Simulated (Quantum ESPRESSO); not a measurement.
Quantum ESPRESSO is run on BN (F-43m, 2 atoms in the cell), and the run fails. The aim is a self-consistent single point with DFT, PBEsol, plane waves, GBRV 1.5 ultrasoft (PBESOL) pseudopotentials.

Cell that was meant: a = 2.5640 Å, b = 2.5640 Å, c = 2.5640 Å, α = 60.00°, β = 60.00°, γ = 60.00°.

Part of the input:

```fortran
/
&ELECTRONS
    conv_thr = 1.0d-10
    electron_maxstep = 3
    mixing_beta = 0.5
/
ATOMIC_SPECIES
```

Output, abridged:

```
     Self-consistent Calculation

     iteration #  1     ecut=    40.00 Ry     beta= 0.50

     total energy              =     -26.60916585 Ry
     estimated scf accuracy    <       0.20606847 Ry

     iteration #  2     ecut=    40.00 Ry     beta= 0.50

     total energy              =     -26.64585370 Ry
     estimated scf accuracy    <       0.02164518 Ry

     iteration #  3     ecut=    40.00 Ry     beta= 0.50

     total energy              =     -26.64764802 Ry
     estimated scf accuracy    <       0.00299850 Ry
     End of self-consistent calculation

     convergence NOT achieved after   3 iterations: stopping

   JOB DONE.
```

### Question
Find the mistake and give the fix.

### Answer
The fault is an iteration limit that is too low. The loop is cut before its threshold is met, so whatever is printed at the end is not self-consistent. To fix it, raise the limit, or leave it to the default. The run ended unconverged after 3 iterations.

The sound input it was made from differs as follows (other fixes are possible):
```diff
-    electron_maxstep = 3
```

With that input, the run converged in 9 iterations: free energy E − TS -362.5621 eV; top of the valence band (on the code's own zero) 10.98 eV; gap on the k-point mesh 4.28 eV; pressure -5.80 GPa (DFT, PBEsol, plane waves, GBRV 1.5 ultrasoft (PBESOL) pseudopotentials).

On the sound input: the starting cell comes from a database of computed structures (which also holds hypothetical and non-ambient phases and stackings), without a prior relaxation at this level. With a pressure of about -6 GPa the cell is away from its equilibrium volume at this level.
